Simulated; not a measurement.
Base system: Al$_{2}$Au (space group Fm-3m, No. 225; a = 6.0611 Å; relaxed with 0.1 eV smearing). Axes: x, y, z lie along the cube axes.

Calculations: PBE, no spin-orbit coupling.

Strains are applied to the cell and any free atomic positions relax; under biaxial strain the out-of-plane vector relaxes too.

One change was made to it. Results:

```csv
quantity,base,after
shortest interatomic distance,4.960 bohr,4.948 bohr
"pressure (mean of the normal stresses, compression positive)",0.0 GPa,0.8 GPa
```

Problem. Which change produced these results?
(A) biaxial strain −2.50 %, plane normal [001], relaxed out of plane
(B) biaxial strain −1.00 %, plane normal [001], relaxed out of plane
(C) biaxial strain −2.00 %, plane normal [001], relaxed out of plane

Solution. B, biaxial strain −1.00 %, plane normal [001], relaxed out of plane. For comparison, the pressure in the other runs: biaxial strain −2.50 %, plane normal [001], relaxed out of plane gives 1.8 GPa; biaxial strain −2.00 %, plane normal [001], relaxed out of plane gives 1.5 GPa.

Whether these cells are dynamically stable was not tested.
